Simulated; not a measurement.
Starting structure for a constructed model of the (111) surface of fcc Ag, a layer of Co in place of the third plane (bottom of the slab: a bare face, its two planes held).

```xyz
6
Lattice="2.9334 0.0000 0.0000 -1.4667 2.5404 0.0000 0.0000 0.0000 28.0000" Properties=species:S:1:pos:R:3 pbc="T T T"
Ag     0.0000     1.6936     8.1263
Ag     1.4667     0.8468    10.5214
Ag     0.0000     0.0000    12.9165
Co     0.0000     1.6936    15.1975
Ag     1.4667     0.8468    17.4786
Ag     0.0000     0.0000    19.8737
```

These are PBE (plane waves to 420 eV, PAW) values and carry that method's errors.

Slab: 6 atoms, 11.7 Å thick at the start with caps and adatoms (thin: gaps and levels are the slab's own); k 15x15x1, smearing 0.1 eV, dipole-corrected; 2 atoms held, the rest relaxed; held to the start's symmetry, so lower structures may exist; spin-polarised, no spin-orbit, no U. Held atoms (counted from 1): 1, 2.

**Question.** Which atoms move most when this structure relaxes, how far, and what energy is gained?

**Answer.** the energy falls by 0.066 eV. In PBE it is, or lies within 0.01 eV a 1x1 cell of, the lowest of the 2 structures of its composition computed so far; larger cells were not tried. Moves over a fifth of the largest (Å, atoms counted from 1):

```json
[
 {"atom": "Ag5", "Δx": "0.00", "Δy": "0.00", "Δz": "-0.29"},
 {"atom": "Ag6", "Δx": "0.00", "Δy": "0.00", "Δz": "-0.29"},
 {"atom": "Co4", "Δx": "0.00", "Δy": "0.00", "Δz": "-0.14"}
]
```

Path of the relaxation:

| step | E − E_final (eV) | largest force component (eV/Å) |
|---|---|---|
| 1 | 0.066 | 0.404 |
| 2 | 0.009 | 0.130 |
| 3 | 0.000 | 0.024 |
| 4 | 0.000 | 0.003 |
